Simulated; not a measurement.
Computed with PBE (plane waves to 420 eV, PAW).

Electrostatic potential energy of an electron, averaged over planes parallel to the surface, in eV from the Fermi level, for a constructed model of the (111) surface of fcc Pt, (√3x√3)R30° surface alloy, La on one Pt site of the top plane (bottom of the slab: a bare face, its two planes held):

(z (Å), V (eV)): (3.79, 5.68); (4.08, 5.68); (4.37, 5.68); (4.67, 5.68); (4.96, 5.67); (5.25, 5.66); (5.54, 5.64); (5.83, 5.59); (6.12, 5.47); (6.42, 5.20); (6.71, 4.58); (7.00, 3.13); (7.29, -0.53); (7.58, -9.24); (7.87, -18.73); (8.17, -23.28); (8.46, -20.40); (8.75, -11.81); (9.04, -2.82); (9.33, 0.17); (9.62, -2.62); (9.92, -11.40); (10.21, -20.17); (10.50, -23.56); (10.79, -19.73); (11.08, -10.77); (11.37, -2.36); (11.67, -0.20); (11.96, -3.97); (12.25, -13.25); (12.54, -21.31); (12.83, -23.41); (13.12, -18.42); (13.42, -9.01); (13.71, -1.44); (14.00, -0.23); (14.29, -4.96); (14.58, -14.52); (14.87, -21.98); (15.17, -23.08); (15.46, -17.21); (15.75, -7.58); (16.04, -0.78); (16.33, -0.11); (16.62, -5.23); (16.92, -14.86); (17.21, -22.15); (17.50, -22.94); (17.79, -16.78); (18.08, -7.10); (18.37, -0.59); (18.67, -0.24); (18.96, -5.17); (19.25, -12.20); (19.54, -17.24); (19.83, -18.81); (20.12, -15.81); (20.42, -10.01); (20.71, -6.64); (21.00, -4.55); (21.29, -1.73); (21.58, 0.41); (21.87, 1.36); (22.17, 1.80); (22.46, 2.02); (22.75, 2.14); (23.04, 2.20); (23.33, 2.24); (23.62, 2.26); (23.92, 2.27); (24.21, 2.28); (24.50, 2.28); (24.79, 2.29)

Model: 18-atom slab, 11.6 Å thick at the start, 9x9x1 mesh, Fermi-Dirac 0.1 eV, dipole correction, 6 atoms held, the rest relaxed; held to the start's symmetry, so lower structures may exist; no spin, no spin-orbit, no U. It is one candidate, not shown to be the stable structure of the face.

Task: The surface cell has an area of 20.47 Å². What dipole along the normal does the step between the two vacuum levels imply?

Result: the top vacuum level lies 3.39 eV below the bottom one; p = −ε₀ A ΔV (ε₀ = 0.005526 e/(V·Å)) gives 0.38 e·Å a cell.
